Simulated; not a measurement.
Take a 24-atom supercell of Si in the diamond structure (space group Fd-3m, No. 227; a = 5.434 Å) at its relaxed geometry as the base.

Calculations: PBEsol (PAW; 420 eV plane waves; scalar-relativistic without spin-orbit coupling).

Before the change:

The pressure comes out as 0.0 GPa and the mean distance from the defect site to its nearest host atoms is 2.35 Å.

Modification: a neutral C on a Si site, atoms relaxed at fixed cell, starting from a slightly rattled geometry.

Tabulated Pauling electronegativity and covalent radius: Si 1.90, 1.11 Å; C 2.55, 0.76 Å.

Estimate the effect on the pressure, mean distance from the defect site to its nearest host atoms, largest displacement of a host atom from its site in the perfect cell and total moment of the cell.

The pressure goes from zero to -4.6 GPa; the mean distance from the defect site to its nearest host atoms shrinks by 0.30 Å, from 2.35 Å to 2.05 Å; the largest displacement of a host atom from its site in the perfect cell comes out as 0.36 Å; the total moment of the cell comes out as 0.0 μB.

In so small a cell the defect repeats every few ångströms: this is an ordered compound, not a dilute defect. Seeded moments were not kept for C on a Si site. The defect cell is spin-polarised and ends with 0.0 μB.
